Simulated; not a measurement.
**A computed series for GaN: response to strain**

Take GaN in the zinc blende structure (space group F-43m, No. 216; a = 4.5485 Å) as the base. Axes: x, y, z lie along the cube axes.

Strains are applied to the cell and any free atomic positions relax.

Method: DFT with PBE, PAW potentials and a 420 eV plane-wave cutoff, scalar-relativistic without spin-orbit coupling.

Notes on the quantities. energy relative to the base: free energy F; pressure: mean of the normal stresses, compression positive.

```json
[
 {"variant": "base", "band gap": "1.54 eV", "energy relative to the base": "0 meV/atom", "shortest interatomic distance": "1.970 Å", "pressure": "0.00 GPa"},
 {"variant": "tensor shear ε_xy = +0.57 %", "band gap": "…", "energy relative to the base": "…", "shortest interatomic distance": "1.966 Å", "pressure": "0.01 GPa"},
 {"variant": "tensor shear ε_xy = +1.43 %", "band gap": "1.44 eV", "energy relative to the base": "+4.4 meV/atom", "shortest interatomic distance": "1.961 Å", "pressure": "0.06 GPa"},
 {"variant": "tensor shear ε_xy = +1.71 %", "band gap": "1.41 eV", "energy relative to the base": "+6.3 meV/atom", "shortest interatomic distance": "1.960 Å", "pressure": "…"},
 {"variant": "tensor shear ε_xy = +0.29 %", "band gap": "1.52 eV", "energy relative to the base": "+0.2 meV/atom", "shortest interatomic distance": "1.968 Å", "pressure": "0.01 GPa"},
 {"variant": "tensor shear ε_xy = +2.00 %", "band gap": "1.38 eV", "energy relative to the base": "+8.5 meV/atom", "shortest interatomic distance": "1.958 Å", "pressure": "0.11 GPa"},
 {"variant": "tensor shear ε_xy = +1.14 %", "band gap": "1.46 eV", "energy relative to the base": "+2.8 meV/atom", "shortest interatomic distance": "1.963 Å", "pressure": "0.04 GPa"},
 {"variant": "tensor shear ε_xy = +0.86 %", "band gap": "1.48 eV", "energy relative to the base": "+1.6 meV/atom", "shortest interatomic distance": "1.965 Å", "pressure": "0.02 GPa"}
]
```

Question: Some entries are withheld; estimate them.

Answer: 
- tensor shear ε_xy = +0.57 %, band gap: 1.50 eV
- tensor shear ε_xy = +0.57 %, energy relative to the base: +0.7 meV/atom
- tensor shear ε_xy = +1.71 %, pressure: 0.08 GPa

No phonon test of stability was made. This is not the structure that GaN has at room temperature and ambient pressure.
